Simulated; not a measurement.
This concerns the surface energy of the Ag(111) slab, the mean of its two faces. Reaction: 16 Ag (fcc) → cell A.

A: a slab of Ag (fcc, Fm-3m) cut along (111), 16 atoms, hexagonal cell of 2.93 Å (7.4 Å²), symmetry P-3m1 within 0.02 Å, 35.8 Å thick under 16 Å of vacuum, in-plane vectors held at the crystal's; planes from bottom to top: Ag × 16; all atoms within 0.5 Å of the crystal's sites, in a cell too small to show a reconstruction; spin state with PBE: run without spin.

The program with PAW potentials; structures come from PBE relaxations, nuclei static, no net charge. The program runs with its default PAW set. Other levels take these structures. The lattices are those relaxed with PBE, so at other levels the solids can be strained, which can shift their surface energies. A dispersion term was computed beside PBE (D3(BJ)) and r2SCAN (D4) and is taken off here; the other levels were run without one.

Measured surface energy, not of this face alone: 1.25 J/m² (liquid surface tension extrapolated to 0 K by a phenomenological method; average over faces; as tabulated in Patra and co-workers, 2017, arXiv:1702.08515). It is no value for one ideal face, so it sets the scale and ranks no level.

**Question.** What do the levels (PBE, LDA, PBEsol, RPBE, r2SCAN) give beside the measured value?

**Answer.** 
```csv
Method,computed (J/m²),computed less measured
PBE,0.75,-0.50
LDA,1.13,-0.12
PBEsol,0.99,-0.26
RPBE,0.56,-0.69
r2SCAN,0.91,-0.34
```

The levels shown span 0.57 J/m², from RPBE (0.56) to LDA (1.13).
